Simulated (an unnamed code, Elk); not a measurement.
An Elk input for a self-consistent single point of BaMg2Sb2 (P-3m1, 5 atoms in the cell) (DFT, LDA (PW92), all-electron FP-LAPW, Elk's shipped species files, APW+lo basis with extra local orbitals):

```
tasks
  0

tforce
  .true.

rgkmax
  8.0

gmaxvr
  18.0

lmaxapw
  10

lmaxo
  8

nxlo
  2

lorbcnd
  .true.

lradstp
  2

nrmtscf
  2.0

lmaxi
  4

stype
  0

swidth
  0.0001

maxscl
  100

scale
  1.889726125

avec
    4.7985402650   -0.0000000615    0.0000000000
   -2.3992700792    4.1556578013    0.0000000000
    0.0000000000    0.0000000000    8.2059000000

atoms
  3
  'Ba.in'
  1
  0.0000000000  0.0000000000  0.0000000000    0.0 0.0 0.0
  'Mg.in'
  2
  0.6666666667  0.3333333333  0.3766600000    0.0 0.0 0.0
  0.3333333333  0.6666666667  0.6233400000    0.0 0.0 0.0
  'Sb.in'
  2
  0.6666666667  0.3333333333  0.7305100000    0.0 0.0 0.0
  0.3333333333  0.6666666667  0.2694900000    0.0 0.0 0.0

ngridk
  6 6 3
```

Question: Translate this input to the unnamed code.

Answer: One input that does it (others would too):

Unnamed-code input:
```yaml
# Ba(MgSb)2
crystal:
  lattice:
    - [4.798540, 0.000000, 0.000000]
    - [-2.399270, 4.155658, 0.000000]
    - [0.000000, 0.000000, 8.205900]
  atoms:
    - { symbol: Ba, position: [0.000000, 0.000000, 0.000000] }
    - { symbol: Mg, position: [0.666667, 0.333333, 0.376660] }
    - { symbol: Mg, position: [0.333333, 0.666667, 0.623340] }
    - { symbol: Sb, position: [0.666667, 0.333333, 0.730510] }
    - { symbol: Sb, position: [0.333333, 0.666667, 0.269490] }
kpoints:
  mp_grid: { grid: [6, 6, 3] }
hamiltonian:
  xc: lda
  pseudopotentials: { paw: { folder: ./paw }, kind: paw }
scf:
  occupations: { method: fixed }
output:
  forces: true
  eigenvalues: true
  stress: true
```

Basis settings and potentials, where a program has them, do not carry over. This input uses DFT, LDA (PW92), plane waves, PAW files made with PBE. LDA parametrisations can differ slightly between programs.

The starting cell comes from a database of computed structures (which also holds hypothetical and non-ambient phases and stackings), without a prior relaxation at this level.
